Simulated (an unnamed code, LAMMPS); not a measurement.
## Si well of 8 atomic layers along [001] in random Si0.5Ge0.5, 5 % Ge through the well

Cell 16.85 × 16.85 × 44.44 Å, Si356Ge220, 576 atoms. Prepared with Tersoff's 1989 multicomponent potential (SiCGe.tersoff) (LAMMPS): minimisation of the atomic positions in a fixed cell, which is under tension in this potential (pressure -3.5 GPa). 

That structure was relaxed on in the same fixed cell with the unnamed code with PBE, support functions at accuracy medium on the grid of 370 eV. Basis: localised support functions (accuracy medium) on a full density matrix. k-points: zone centre alone; occupations: Fermi-Dirac, 0.010 eV; spin polarisation not allowed. No spin-orbit coupling.

Question: What does DFT change in the classical structure?

Answer: The energy falls by 0.5 meV an atom over 3 steps; atoms move by 0.014 Å root mean square, 0.03 Å at most.
| quantity | classical minimum | after DFT steps |
|---|---|---|
| 4-fold atoms (%) | 100.0 | 100.0 |
| spread of bond angles (°) | 1.1 | 1.3 |
